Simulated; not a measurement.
Reference: BaTiO3 (Pm-3m), PBEsol with spin-orbit coupling, rigid bands (plane waves, PAW); axes and stresses refer to this cell.

```xyz
5
Lattice="3.9699 0.0000 0.0000 0.0000 3.9699 0.0000 0.0000 0.0000 3.9699" Properties=species:S:1:pos:R:3 pbc="T T T"
Ba     1.9849     1.9849     1.9849
Ti     0.0000     0.0000     0.0000
O      1.9849     0.0000     0.0000
O      0.0000     1.9849     0.0000
O      0.0000     0.0000     1.9849
```

The Seebeck coefficient, n-type 1e19 cm⁻³ is -405 μV/K and the Seebeck coefficient, p-type 1e19 cm⁻³ is 549 μV/K. The hole conductivity mass comes out as 1.87 mₑ.

Task: Change: functional PBE, cell relaxed with it. What happens to Seebeck coefficient, n-type 1e19 cm⁻³, Seebeck coefficient, p-type 1e19 cm⁻³, hole conductivity mass?

Result: Seebeck coefficient, n-type 1e19 cm⁻³ rises in size to -418 μV/K; Seebeck coefficient, p-type 1e19 cm⁻³ moves little, to 548 μV/K; hole conductivity mass increases to 2.0 mₑ.

Task: Change: hydrostatic pressure 10 GPa. What happens to Seebeck coefficient, n-type 1e19 cm⁻³, Seebeck coefficient, p-type 1e19 cm⁻³, hole conductivity mass?

Result: Seebeck coefficient, n-type 1e19 cm⁻³ moves little, to -396 μV/K; Seebeck coefficient, p-type 1e19 cm⁻³ drops to 493 μV/K; hole conductivity mass falls to 1.35 mₑ.

Task: Change: uniaxial stress along [111] of 1 GPa (compression positive). What happens to Seebeck coefficient, n-type 1e19 cm⁻³, Seebeck coefficient, p-type 1e19 cm⁻³, hole conductivity mass?

Result: Seebeck coefficient, n-type 1e19 cm⁻³ moves little, to -405 μV/K; Seebeck coefficient, p-type 1e19 cm⁻³ moves little, to 550 μV/K; hole conductivity mass moves little, to 1.88 mₑ.

Task: Change: uniaxial stress zz = -1 GPa (compression positive). What happens to Seebeck coefficient, n-type 1e19 cm⁻³, Seebeck coefficient, p-type 1e19 cm⁻³, hole conductivity mass?

Result: Seebeck coefficient, n-type 1e19 cm⁻³ moves little, to -405 μV/K; Seebeck coefficient, p-type 1e19 cm⁻³ moves little, to 547 μV/K; hole conductivity mass moves little, to 1.86 mₑ.

Task: Change: uniaxial stress zz = -2 GPa (compression positive). What happens to Seebeck coefficient, n-type 1e19 cm⁻³, Seebeck coefficient, p-type 1e19 cm⁻³, hole conductivity mass?

Result: Seebeck coefficient, n-type 1e19 cm⁻³ moves little, to -404 μV/K; Seebeck coefficient, p-type 1e19 cm⁻³ moves little, to 542 μV/K; hole conductivity mass moves little, to 1.84 mₑ.

Task: Change: uniaxial stress zz = 1 GPa (compression positive). What happens to Seebeck coefficient, n-type 1e19 cm⁻³, Seebeck coefficient, p-type 1e19 cm⁻³, hole conductivity mass?

Result: Seebeck coefficient, n-type 1e19 cm⁻³ moves little, to -405 μV/K; Seebeck coefficient, p-type 1e19 cm⁻³ moves little, to 547 μV/K; hole conductivity mass moves little, to 1.86 mₑ.

Masses are for dilute carriers at 300 K, harmonic means over directions unless an axis is named. Seebeck coefficients are for the stated density at 300 K, with one relaxation time for all states and whether or not that doping can be reached. Stresses and pressures are the targets of the relaxation.  The structure type is held under load, also where the real crystal would transform.

BaTiO3 (Pm-3m) is not the form stable at room temperature and pressure; it is a metastable, high-pressure, high- or low-temperature or hypothetical form.
